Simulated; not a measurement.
Total g(r) from a molecular-dynamics run [in the run: Γ point only, which a denser mesh shifts by 0.0 GPa in pressure and 0.00 eV/Å in forces]. Computed with PBE (plane waves, PAW).

(r (Å), g(r)): (1.02, 0.00); (1.14, 0.00); (1.26, 0.00); (1.38, 0.00); (1.50, 0.00); (1.62, 0.00); (1.74, 0.00); (1.86, 0.00); (1.98, 0.00); (2.10, 0.00); (2.22, 0.00); (2.34, 0.00); (2.46, 0.03); (2.58, 0.60); (2.70, 2.19); (2.82, 3.18); (2.94, 2.82); (3.06, 1.65); (3.18, 0.74); (3.30, 0.27); (3.42, 0.06); (3.54, 0.06); (3.66, 0.23); (3.78, 0.78); (3.90, 1.79); (4.02, 2.72); (4.14, 2.76); (4.26, 1.86); (4.38, 0.90); (4.50, 0.34); (4.62, 0.29); (4.74, 0.54); (4.86, 0.95); (4.98, 1.15); (5.10, 1.08); (5.22, 0.69); (5.34, 0.36); (5.46, 0.26); (5.58, 0.44); (5.70, 0.69)

Question: Which system gave this curve?
A. Si15Sb, liquid, 1755 K
B. GaAs (zinc blende), crystal, 289 K, 6.9 GPa
C. NaCl (rock salt), crystal, 310 K
D. ZrO2 (fluorite type; a high-temperature form), crystal, 1914 K

Answer: C, NaCl (rock salt), crystal, 310 K
